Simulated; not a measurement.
Candidates (primitive cells; geometry: cell and atoms relaxed with r2SCAN):
A. ZnTe (F-43m), a = 4.323 Å, b = 4.323 Å, c = 4.323 Å, α = 60.00°, β = 60.00°, γ = 60.00°
B. AlSb (F-43m), a = b = c = 4.368 Å, α = β = γ = 60.00°
C. GeTe (R3m), a = b = c = 4.413 Å, α = β = γ = 56.65°
D. KNbO3 (Pm-3m), a = 3.996 Å, b = 3.996 Å, c = 3.996 Å, α = 90.00°, β = 90.00°, γ = 90.00°

Order them by electron conductivity mass (highest first) at the level r2SCAN with spin-orbit coupling, rigid bands.

D (0.50 mₑ), B (0.35 mₑ), C (0.198 mₑ), A (0.118 mₑ)

Masses are for dilute carriers at 300 K, harmonic means over directions unless an axis is named.

KNbO3 (Pm-3m): a high-temperature phase held by its symmetry.
